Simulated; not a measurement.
A calculation on HfGeSe (P4/nmm, No. 129, 6 atoms in the cell; start mp-7917) returned lattice constant a 3.673 Å, lattice parameter c 8.143 Å, bulk modulus 122 GPa, cohesive energy 5.76 eV/atom.

Q: Which level of theory produced these numbers?
A. PBEsol
B. r²SCAN
C. PBE
D. LDA

A: A, PBEsol

The others give: PBE 3.727 Å, 8.253 Å, 109 GPa, 5.18 eV/atom; LDA 3.642 Å, 8.074 Å, 130 GPa, 6.26 eV/atom; r²SCAN 3.706 Å, 8.227 Å, 117 GPa, 5.30 eV/atom.

Unless a cell is named, each level is at its own relaxed cell (LDA 17.85, PBE 19.11, PBEsol 18.31, r²SCAN 18.83 Å³/atom).

Caveats: the bulk modulus is −V dP/dV from two relaxed cells at ±2 % in volume (PBE, LDA, r²SCAN, PBEsol); the relaxation could not lower the start's symmetry, so the cell can be a saddle point above a distorted one (PBE, LDA, r²SCAN, PBEsol). The program's density-functional and Hartree–Fock values are scalar-relativistic unless marked +SOC, with PAW data made under PBE.

A start named mp-… is a Materials Project structure, which need not be a measured phase.
